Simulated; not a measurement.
Cells marked so need not be the phases stable at ambient conditions, and some may be hypothetical.

By PBEsol, each system below comes out a metal.

G/A = (e²/h) × open channels of both spins per area, as a mean over 0.1 eV about the Fermi level, without spin-orbit coupling, for the cells as given.

A. Fe (Im-3m, bcc (W type), 1 atom a cell, 11.7 Å³ an atom, -15 GPa at this level), current normal to (001), imposed ferromagnetic order
B. NiSb (P6_3/mmc, NiAs type, not sure to be the ambient phase, 4 atoms a cell, 17.1 Å³ an atom, -2 GPa at this level), current normal to (100)
C. Co (Fm-3m, fcc (Cu type), not sure to be the ambient phase, 1 atom a cell, 10.8 Å³ an atom, -9 GPa at this level), current normal to (111), imposed ferromagnetic order

Problem. Put the candidates in order of ballistic conductance per area, highest first, for the program with PBEsol.

Solution. C (1.6 × 10¹⁵ S/m²), A (1.4 × 10¹⁵ S/m²), B (0.80 × 10¹⁵ S/m²)
